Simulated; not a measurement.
A 47-atom cell of Ru vacancy + Nb on the Ru site in hcp Ru, charge 0, off equilibrium (a step of a relaxation). Method: PBE, PAW (plane waves to 420 eV). 4×4×4 shifted k-points, no spin polarisation. The relaxation began from host sites. No random moves were made, so the site's symmetry is held.

```
47
Lattice="8.164 0.000 0.000 0.000 9.427 0.000 0.000 0.000 8.586" Properties=species:S:1:pos:R:3 pbc="T T T"
Nb     0.000     3.143     3.220
Ru     1.361     0.786     3.220
Ru     1.361     3.928     1.073
Ru     0.000     1.571     5.366
Ru     0.000     3.143     7.513
Ru     1.361     0.786     7.513
Ru     1.361     3.928     5.366
Ru     0.000     6.284     1.073
Ru     0.000     7.856     3.220
Ru     1.361     5.500     3.220
Ru     1.361     8.641     1.073
Ru     0.000     6.284     5.366
Ru     0.000     7.856     7.513
Ru     1.361     5.500     7.513
Ru     1.361     8.641     5.366
Ru     2.721     1.571     1.073
Ru     2.721     3.143     3.220
Ru     4.082     0.786     3.220
Ru     4.082     3.928     1.073
Ru     2.721     1.571     5.366
Ru     2.721     3.143     7.513
Ru     4.082     0.786     7.513
Ru     4.082     3.928     5.366
Ru     2.721     6.284     1.073
Ru     2.721     7.856     3.220
Ru     4.082     5.500     3.220
Ru     4.082     8.641     1.073
Ru     2.721     6.284     5.366
Ru     2.721     7.856     7.513
Ru     4.082     5.500     7.513
Ru     4.082     8.641     5.366
Ru     5.443     1.571     1.073
Ru     5.443     3.143     3.220
Ru     6.803     0.786     3.220
Ru     6.803     3.928     1.073
Ru     5.443     1.571     5.366
Ru     5.443     3.143     7.513
Ru     6.803     0.786     7.513
Ru     6.803     3.928     5.366
Ru     5.443     6.284     1.073
Ru     5.443     7.856     3.220
Ru     6.803     5.500     3.220
Ru     6.803     8.641     1.073
Ru     5.443     6.284     5.366
Ru     5.443     7.856     7.513
Ru     6.803     5.500     7.513
Ru     6.803     8.641     5.366
```

Task: Which atoms (counted from 1) feel the largest forces, and how much energy is released by the end of this relaxation?

Result: 
```
atom     Fx     Fy     Fz  size (eV/Å)
----  -----  -----  -----  -----------
Nb1    0.00  -0.64  -0.67         0.93
Ru4    0.00  -0.30   0.68         0.74
Ru17   0.49  -0.18   0.04         0.52
Ru33  -0.49  -0.18   0.04         0.52
```
Relaxation lowers the energy by 0.18 eV.
